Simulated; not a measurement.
Given:

```xyz
10
Lattice="3.4478 0.0000 0.0000 0.0000 4.8760 0.0000 0.0000 0.0000 21.8957" Properties=species:S:1:pos:R:3 pbc="T T T"
S      2.5859     2.4147     7.4097
Be     0.8620     1.4711     7.8909
S      4.3098     4.7957     9.2196
Be     2.5859     3.5734     9.1646
S      6.0337     7.2569    10.9478
Be     4.3098     6.0224    10.9478
S      7.7576     9.6716    12.6761
Be     6.0337     8.4493    12.7311
S      9.4816    12.1666    14.4860
Be     7.7576    11.2230    14.0048
```

No spin polarisation.

Method: PBE (PAW, no spin-orbit coupling). Γ-centred 10×7×1 mesh, Fermi–Dirac width 0.05 eV. The cell is a slab with vacuum along z.

Problem. What band gap does the calculation give?

Solution. 2.71 eV.

Problem. Predict the valence-band top at Γ (three highest levels, from the VBM).

Solution. 0.00, -0.15, -0.32 eV.

Problem. Predict the gap character.

Solution. Indirect, Γ → X.

Problem. Predict the smallest direct gap.

Solution. 3.22 eV.

Whether these cells are dynamically stable was not tested. The cell was made from BeS in the zinc blende structure (space group F-43m, No. 216) by this change: a free-standing slab of 5 layers (10 atoms, 2 a layer) is cut normal to [110], with 15 Å of vacuum and the in-plane cell held at bulk.
